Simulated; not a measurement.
**A computed series for MgSe: response to strain**

Consider MgSe in the wurtzite structure (space group P6_3mc, No. 186; a = 4.2573 Å, c = 6.8638 Å; a cell from a computed database, its experimental status unchecked). Axes: x lies along a and z along c of the hexagonal cell.

Strains are applied to the cell and any free atomic positions relax; under biaxial strain the out-of-plane vector relaxes too.

Levels (PAW, earlier PAW set): PBE (420 eV, no spin-orbit coupling); r2SCAN (500 eV, scalar-relativistic without spin-orbit coupling).

The base cell above is that of PBE; each level relaxes its own structures.

```json
[
 {"case": "biaxial strain +0.41 %, plane normal [001], relaxed out of plane", "shift of the gap caused by the change, PBE": "-0.05 eV", "shift of the gap caused by the change, r2SCAN": "-0.05 eV"},
 {"case": "biaxial strain +4.34 %, plane normal [001], relaxed out of plane", "shift of the gap caused by the change, PBE": "-0.48 eV", "shift of the gap caused by the change, r2SCAN": "-0.52 eV"},
 {"case": "isotropic strain −4.66 %", "shift of the gap caused by the change, PBE": "+0.64 eV", "shift of the gap caused by the change, r2SCAN": "+0.71 eV"},
 {"case": "isotropic strain −1.58 %", "shift of the gap caused by the change, PBE": "+0.21 eV", "shift of the gap caused by the change, r2SCAN": "+0.23 eV"},
 {"case": "uniaxial strain ε_yy = +0.32 %", "shift of the gap caused by the change, PBE": "-0.02 eV", "shift of the gap caused by the change, r2SCAN": "?"},
 {"case": "uniaxial strain ε_yy = +3.43 %", "shift of the gap caused by the change, PBE": "-0.20 eV", "shift of the gap caused by the change, r2SCAN": "?"},
 {"case": "uniaxial strain ε_zz = −0.65 %", "shift of the gap caused by the change, PBE": "0.00 eV", "shift of the gap caused by the change, r2SCAN": "?"},
 {"case": "uniaxial strain ε_zz = −0.52 %", "shift of the gap caused by the change, PBE": "0.00 eV", "shift of the gap caused by the change, r2SCAN": "0.00 eV"},
 {"case": "tensor shear ε_yz = −2.62 %", "shift of the gap caused by the change, PBE": "-0.09 eV", "shift of the gap caused by the change, r2SCAN": "?"},
 {"case": "tensor shear ε_xy = −1.09 %", "shift of the gap caused by the change, PBE": "0.00 eV", "shift of the gap caused by the change, r2SCAN": "?"},
 {"case": "tensor shear ε_xz = −0.27 %", "shift of the gap caused by the change, PBE": "0.00 eV", "shift of the gap caused by the change, r2SCAN": "?"},
 {"case": "strain tensor (xx, yy, zz, yz, xz, xy) = (+0.17, −2.18, −0.03, −1.97, +0.96, +0.46) %", "shift of the gap caused by the change, PBE": "+0.01 eV", "shift of the gap caused by the change, r2SCAN": "+0.01 eV"}
]
```

Task: What belongs in the blanks?

Result: 
- uniaxial strain ε_yy = +0.32 %, shift of the gap caused by the change, r2SCAN: -0.02 eV
- uniaxial strain ε_yy = +3.43 %, shift of the gap caused by the change, r2SCAN: -0.22 eV
- uniaxial strain ε_zz = −0.65 %, shift of the gap caused by the change, r2SCAN: 0.00 eV
- tensor shear ε_yz = −2.62 %, shift of the gap caused by the change, r2SCAN: -0.10 eV
- tensor shear ε_xy = −1.09 %, shift of the gap caused by the change, r2SCAN: 0.00 eV
- tensor shear ε_xz = −0.27 %, shift of the gap caused by the change, r2SCAN: 0.00 eV

The two levels differ by at most about 0.06 eV. They put the cases in the same order.

Whether these cells are dynamically stable was not tested. This is not the structure that MgSe has at room temperature and ambient pressure.
